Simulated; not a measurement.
Subject: the energy of the reaction as written. Reaction: 2 cell B + 1/2 Cl2 (gas) → cell A. The sign is products less reactants.

Cell A: a slab of Pt (fcc, Fm-3m) cut along (111), 11 atoms, oblique cell of 5.62 × 2.81 Å (13.7 Å²), symmetry Pm within 0.02 Å, 11.5 Å thick under 15 Å of vacuum, in-plane vectors held at the crystal's; planes from bottom to top: Pt2 × 5 | Cl, its two faces unlike (dipole correction applied); added, foreign or displaced atoms, above the top plane: Cl bound to 1 Pt at 2.30 Å; spin state with PBE: run without spin, k-point mesh 10×19×1.
```
CELL_PARAMETERS angstrom
      5.61726     0.00000     0.00000
      1.40432     2.43235     0.00000
      0.00000     0.00000    27.02249
ATOMIC_POSITIONS crystal
  Pt 0.80103 0.69943 0.29427
  Pt 0.30008 0.70004 0.29452
  Pt 0.96894 0.03120 0.37998
  Pt 0.46892 0.03112 0.37967
  Pt 0.13720 0.36275 0.46445
  Pt 0.63858 0.36140 0.46392
  Pt 0.80732 0.69261 0.54923
  Pt 0.30390 0.69599 0.54779
  Pt 0.96355 0.03626 0.63571
  Pt 0.46487 0.03495 0.63151
  Cl 0.97893 0.02093 0.72068
```

Cell B: a slab of Pt (fcc, Fm-3m) cut along (111), 5 atoms, hexagonal cell of 2.81 Å (6.8 Å²), symmetry P-3m1 within 0.02 Å, 9.2 Å thick under 16 Å of vacuum, in-plane vectors held at the crystal's; planes from bottom to top: Pt × 5; all atoms within 0.5 Å of the crystal's sites, in a cell too small to show a reconstruction; spin state with PBE: run without spin, k-point mesh 19×19×1.
```yaml
crystal:
  lattice:
    - [2.80863, 0.00000, 0.00000]
    - [1.40432, 2.43235, 0.00000]
    - [0.00000, 0.00000, 25.17295]
  atoms:
    - { symbol: Pt, position: [0.66667, 0.66667, 0.31811] }
    - { symbol: Pt, position: [0.00000, 0.00000, 0.40983] }
    - { symbol: Pt, position: [0.33333, 0.33333, 0.50000] }
    - { symbol: Pt, position: [0.66667, 0.66667, 0.59017] }
    - { symbol: Pt, position: [0.00000, 0.00000, 0.68189] }
```

Reference: an isolated Cl2 molecule (singlet) in a box of 11 × 11 × 14 Å.

Computed with an electronic-structure code (plane waves, PAW), the program's default PAW set, cutoff 420 eV, 500 eV for r2SCAN. The structures are at rest with PBE, within the held lattices; other levels are single points on them. Neutral cells; Fermi-Dirac smearing of at most 0.10 eV in the solids, energies taken to zero width. The lattices are those relaxed with PBE, so at other levels the solids can be strained, which adds to the spread. A dispersion term (D3(BJ), or D4 for r2SCAN) was computed beside these levels and is taken off wherever the name lacks it. No zero-point or thermal terms. Cells are local rest points, mostly with their start's symmetry. Spin-orbit coupling is left out. No correction for cell size. The cells' k-point meshes differ in density, so the last digit is unsettled. Cell A has symmetry Pm within 0.02 Å and got no random move, so less symmetric positions, which may lie lower, weren't tried.

**Question.** What value does PBE give?

**Answer.** -0.82 eV, for 2 cell B + 1/2 Cl2 (gas) → cell A.

**Question.** List the value at the remaining levels and say how far they part.

**Answer.** 
```tsv
Level	value (eV)	less PBE
r2SCAN	-1.05	-0.23
```

The levels shown span 0.23 eV, from r2SCAN (-1.05) to PBE (-0.82).

The program is a code for electronic structure.
